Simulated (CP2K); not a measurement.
# CP2K run on HfO2 (P4_2/nmc, 6 atoms in the cell): self-consistent single point

Level of theory: CP2K 2026.2 with PBE, GPW, DZVP-MOLOPT-SR-GTH basis, GTH-PBE potentials (GTH_POTENTIALS).

The input file:

```
&GLOBAL
  PROJECT calc
  RUN_TYPE ENERGY_FORCE
  PRINT_LEVEL MEDIUM
&END GLOBAL
&FORCE_EVAL
  METHOD Quickstep
  STRESS_TENSOR ANALYTICAL
  &DFT
    BASIS_SET_FILE_NAME BASIS_MOLOPT
    POTENTIAL_FILE_NAME GTH_POTENTIALS
    &QS
      METHOD GPW
      EPS_DEFAULT 1E-11
    &END QS
    &MGRID
      CUTOFF 500
      REL_CUTOFF 60
      NGRIDS 5
    &END MGRID
    &SCF
      SCF_GUESS ATOMIC
      EPS_SCF 1E-7
      MAX_SCF 100
      ADDED_MOS 9
      &DIAGONALIZATION
        ALGORITHM STANDARD
      &END DIAGONALIZATION
      &MIXING
        METHOD BROYDEN_MIXING
        ALPHA 0.4
        NBUFFER 12
      &END MIXING
      &SMEAR ON
        METHOD FERMI_DIRAC
        ELECTRONIC_TEMPERATURE [K] 116.05
      &END SMEAR
    &END SCF
    &KPOINTS
      SCHEME MONKHORST-PACK 8 8 5
      GAMMA_CENTERED T
    &END KPOINTS
    &XC
      &XC_FUNCTIONAL PBE
      &END XC_FUNCTIONAL
    &END XC
    &PRINT
      &MO
        EIGENVALUES T
        OCCUPATION_NUMBERS T
        NDIGITS 8
        FILENAME mo
        &EACH
          QS_SCF 0
        &END EACH
        ADD_LAST NUMERIC
      &END MO
      &MULLIKEN ON
      &END MULLIKEN
    &END PRINT
  &END DFT
  &SUBSYS
    &CELL
      ABC 3.53347000 3.53347000 5.13617400
      ALPHA_BETA_GAMMA 90.00000000 90.00000000 90.00000000
      PERIODIC XYZ
    &END CELL
    &COORD
      SCALED
      Hf       0.50000000     0.50000000     0.50000000
      Hf       0.00000000     0.00000000     0.00000000
      O        0.00000000     0.50000000     0.69721000
      O        0.00000000     0.50000000     0.19721000
      O        0.50000000     0.00000000     0.80279000
      O        0.50000000     0.00000000     0.30279000
    &END COORD
    &KIND Hf
      BASIS_SET DZVP-MOLOPT-SR-GTH-q12
      POTENTIAL GTH-PBE-q12
    &END KIND
    &KIND O
      BASIS_SET DZVP-MOLOPT-SR-GTH-q6
      POTENTIAL GTH-PBE-q6
    &END KIND
  &END SUBSYS
  &PRINT
    &FORCES ON
    &END FORCES
    &STRESS_TENSOR ON
    &END STRESS_TENSOR
  &END PRINT
&END FORCE_EVAL
```

Log, with long lists cut:

```
 GLOBAL| Method name                                                        CP2K
 GLOBAL| Project name                                                       calc
 GLOBAL| Run type                                                   ENERGY_FORCE

 CELL| Volume [angstrom^3]:                                            64.127239
 CELL| Vector a [angstrom]:       3.533     0.000     0.000   |a| =     3.533470
 CELL| Vector b [angstrom]:       0.000     3.533     0.000   |b| =     3.533470
 CELL| Vector c [angstrom]:       0.000     0.000     5.136   |c| =     5.136174
 CELL| Angle (b,c), alpha [degree]:                                    90.000000
 CELL| Angle (a,c), beta  [degree]:                                    90.000000
 CELL| Angle (a,b), gamma [degree]:                                    90.000000
 CELL| Numerically orthorhombic:                                             YES
 CELL| Periodicity                                                           XYZ

 DFT| Spin restricted Kohn-Sham (RKS) calculation                            RKS
 DFT| Multiplicity                                                             1
 DFT| Number of spin states                                                    1
 DFT| Charge                                                                   0
 DFT| XC density smoothing                                                  NONE
 DFT| XC derivatives                                                          PW

 QS| Method:                                                                 GPW
 QS| Density plane wave grid type                        NON-SPHERICAL FULLSPACE
 QS| Number of grid levels:                                                    5
 QS| Density cutoff [a.u.]:                                                250.0
 QS| Multi grid cutoff [a.u.]: 1) grid level                               250.0
   [... lines left out ...]
 BRILLOUIN| Wavefunction type                                            COMPLEX
 BRILLOUIN| List of Kpoints [2 Pi/Bohr]                                      162
 BRILLOUIN| Number           Weight            X              Y              Z
 BRILLOUIN|     1           0.00625       -0.37500       -0.37500       -0.40000
 BRILLOUIN|     2           0.00625       -0.37500       -0.37500       -0.20000
 BRILLOUIN|     3           0.00625       -0.37500       -0.37500        0.00000
   [... 159 lines left out ...]
 *******************************************************************************

 Extrapolation method: initial_guess

 Re-scaling the density matrix to get the right number of electrons
                  # Electrons              Trace(P)               Scaling factor
                           48                48.000                        1.000

 Number of electrons:                                                         48
 Number of occupied orbitals:                                                 24
 Number of molecular orbitals:                                                33

 Number of orbital functions:                                                104
 Number of independent orbital functions:                                    104
 SCF WAVEFUNCTION OPTIMIZATION

  Step     Update method      Time    Convergence         Total energy    Change
     1 NoMix/Diag. 0.40E+00      -     1.83118838      -163.4582349437 -1.63E+02
     2 Broy./Diag. 0.40E+00      -     0.39112179      -158.0991624724  5.36E+00
     3 Broy./Diag. 0.40E+00      -     0.02039264      -164.4266513519 -6.33E+00
     4 Broy./Diag. 0.40E+00      -     0.03272788      -163.1892284087  1.24E+00
     5 Broy./Diag. 0.40E+00      -     0.00658311      -163.0998143656  8.94E-02
     6 Broy./Diag. 0.40E+00      -     0.00155888      -163.0992266598  5.88E-04
     7 Broy./Diag. 0.40E+00      -     0.00047248      -163.1318981496 -3.27E-02
     8 Broy./Diag. 0.40E+00      -     0.00013481      -163.1267450419  5.15E-03
     9 Broy./Diag. 0.40E+00      -     0.00001182      -163.1277325500 -9.88E-04
    10 Broy./Diag. 0.40E+00      -     0.00000596      -163.1275156360  2.17E-04
    11 Broy./Diag. 0.40E+00      -     0.00000168      -163.1275599016 -4.43E-05
    12 Broy./Diag. 0.40E+00      -     0.00000019      -163.1275560137  3.89E-06
    13 Broy./Diag. 0.40E+00      -     0.00000002      -163.1275578151 -1.80E-06
  *** SCF run converged in    13 steps ***

  Electronic density on regular grids:        -48.0000000002       -0.0000000002
  Core density on regular grids:               47.9999999996       -0.0000000004
  Total charge density on r-space grids:       -0.0000000005
  Total charge density g-space grids:          -0.0000000005

  Overlap energy of the core charge distribution:               0.00000004521622
  Self energy of the core charge distribution:               -311.18214979970423
  Core Hamiltonian energy:                                     78.93018638350119
  Hartree energy:                                              95.68354095643461
  Exchange-correlation energy:                                -26.55913540057296
  Electronic entropic energy:                                  -0.00000000000000
  Fermi energy:                                                 0.33116514919520

  Total energy:                                              -163.12755781512519
  Total energy (extrapolated to T->0):                       -163.12755781512519

                     Mulliken Population Analysis

 #  Atom  Element  Kind  Atomic population                           Net charge
       1     Hf       1         10.563644                              1.436356
       2     Hf       1         10.563644                              1.436356
       3     O        2          6.718178                             -0.718178
       4     O        2          6.718178                             -0.718178
       5     O        2          6.718178                             -0.718178
       6     O        2          6.718178                             -0.718178
 # Total charge                             48.000000                  0.000000

 ENERGY| Total FORCE_EVAL ( QS ) energy [hartree]           -163.127557838671692

 FORCES| Atomic forces [hartree/bohr]
 FORCES|   Atom     x               y               z               |f|
 FORCES|      1 -1.23279552E-10 -1.66460808E-10  8.22159623E-10   8.47852283E-10
 FORCES|      2 -1.66312958E-10 -1.23124336E-10  4.26359827E-10   4.73922255E-10
 FORCES|      3  7.37390306E-12  1.28194263E-12  1.62001957E-04   1.62001957E-04
 FORCES|      4  3.49285936E-12  6.14569985E-12  1.62003371E-04   1.62003371E-04
 FORCES|      5  1.34907272E-11  1.29989687E-12 -1.62005956E-04   1.62005956E-04
 FORCES|      6 -9.13615992E-13  1.47160504E-11 -1.62000957E-04   1.62000957E-04
 FORCES| Sum    -2.66148636E-10 -2.66141554E-10 -3.35717125E-10
 FORCES| Total atomic force                                       5.04353459E-10

 STRESS| Analytical stress tensor [bar]
 STRESS|                        x                   y                   z
 STRESS|      x        8.23680959677E+04  -8.76523912011E-05  -1.45246584590E-04
 STRESS|      y       -8.76523912011E-05   8.23680932836E+04  -1.39358350771E-04
 STRESS|      z       -1.45246584590E-04  -1.39358350771E-04   7.25554083282E+04
 STRESS| 1/3 Trace                                             7.90971991932E+04
```

The run converged in 13 iterations.

The starting cell comes from a database of computed structures (which also holds hypothetical and non-ambient phases and stackings), without a prior relaxation at this level. Its lattice was rescaled by a random factor within 2.5 % of one. Values carry the incompleteness of an atom-centred basis. With a pressure of about 8 GPa the cell is away from its equilibrium volume at this level.

Cost on one core of a shared machine: roughly 2 min.
